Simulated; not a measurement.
A self-consistent single point of Si₂Ni₂Y (I4/mmm, 5 atoms in the cell) with the unnamed code.

Method of the run: PBEsol, default PAW files made with PBE (plane waves; the unnamed code).

```
CELL_PARAMETERS angstrom
     -2.02483     2.02483     4.88435
      2.02483    -2.02483     4.88435
      2.02483     2.02483    -4.88435
ATOMIC_POSITIONS crystal
  Si 0.37000 0.37000 0.00000
  Si 0.63000 0.63000 0.00000
  Ni 0.75000 0.25000 0.50000
  Ni 0.25000 0.75000 0.50000
  Y  0.00000 0.00000 0.00000
```
Moments meant for the start (each program seeds them in its own way; μB, in the order of the atoms Si Si Ni Ni Y): 0.0 0.0 2.0 2.0 0.0.

Reference input (self-consistent single point, DFT, PBEsol, plane waves, default PAW files made with PBE): kpoints.mp_grid.grid = 6 6 6; kpoints.mp_grid.shift = 0.5 0.5 0.5; hamiltonian.xc = pbesol; hamiltonian.pseudopotentials = {kind: paw} (the program's default PAW files); magnetization.spin_polarized = true; scf.occupations.method = fermi_dirac; scf.occupations.width = 0.1 eV. This run's input differs from it in these lines:

```diff
@@ -25,3 +25,3 @@
     method: fermi_dirac
-    width: 0.1
+    width: 0.3
 output:
```

Output, abridged:

```
SCF iter   1: F=—  HF=-16654.544154 eV  |F-HF|=—  |Δ(HF+E_count)|=         —  Δρ=1.72e-1 (↑1.72e-1 ↓3.86e-2)  dr2=1.22e1  dr2_m=7.58e0  M=1.008 μB ∫|m|=1.296 μB  β_m=0.30  ethr=3.10e-3  ⟨swp⟩=6.2  Hψ=8479  notcnv=0
Mixer restart at iter 1: flushing history
all-band conjugate gradients solve this SCF's bands
preconditioner: auto → Kerker (q_TF=auto, 2.563 Å⁻¹)
spin=Collinear: Kerker preconditioning applied to the charge; magnetization (m = ρ↑ − ρ↓) channel mixes plain (no charge-response kernel on spin).
   [... lines left out ...]
SCF iter  10: F=—  HF=-16652.803525 eV  |F-HF|=—  |Δ(HF+E_count)|=   7.73e-8  Δρ=1.94e-6 (↑1.92e-6 ↓1.94e-6)  dr2=6.30e-9  dr2_m=5.31e-10  M=-0.000 μB ∫|m|=0.000 μB  β_m=0.97  ethr=2.48e-9  ⟨swp⟩=2.2  Hψ=2743  notcnv=0
SCF iter  11: F=-16652.803525 eV  HF=-16652.803525 eV  |F-HF|=2.94e-8  |Δ(HF+E_count)|=  5.60e-10  Δρ=3.56e-6 (↑3.56e-6 ↓3.11e-6)  dr2=3.32e-8  dr2_m=3.98e-11  M=-0.000 μB ∫|m|=0.000 μB  ethr=1.14e-11  ⟨swp⟩=1.3  Hψ=6236  notcnv=0
SCF 1 converged in 11 iterations: F = -16652.803525 eV  dr2 = 3.32e-8
WARN: the starting moments were not kept: the SCF closed with an absolute magnetisation of 6.8e-6 μB, where they sum to 4 μB in size (2 sites) …
Magnetization: -0.0000 μB (27.5000 up, 27.5000 down)
   [... lines left out ...]
Absolute magnetization: 0.0000 μB (∫|ρ↑−ρ↓|, with the PAW one-centre terms)
Free energy (F): -16652.803525 eV
Fermi energy:    12.260905 eV
   [... lines left out ...]
  atom   5  Y      0.00000000     0.00000000     0.00000000
--- Stress (GPa, compression-positive) ---
      -11.059363      -0.000000       0.000000
       -0.000000     -11.059363      -0.000000
        0.000000       0.000000     -10.397553
  P = ⅓ Tr σ = -10.8388 GPa (-108.388 kbar)
  The stress holds the Pulay correction. Without it, at fixed plane waves, as pw.x and ABINIT print it: P = -10.8668 GPa
```

The run converged in 11 iterations. Against the reference run the free energy drops by 79.0 meV/atom, the pressure goes from -11.51 to -10.84 GPa and the forces on the two Si atoms reverse direction (on the first, from -0.035 to +0.036 eV/Å along z), though their size hardly changes.

The starting cell comes from a database of published, mostly measured structures (it also holds non-ambient and calculated ones), without a prior relaxation at this level. Its lattice was rescaled by a random factor within 2.5 % of one. The starting moments vanished: the run ended non-magnetic, which need not be the lowest state. The program warned that a starting moment was not kept. With a pressure of about -11 GPa the cell is away from its equilibrium volume at this level. The unnamed code's pressure includes its estimate of the finite-basis (Pulay) stress.

Keys are those of the unnamed code.
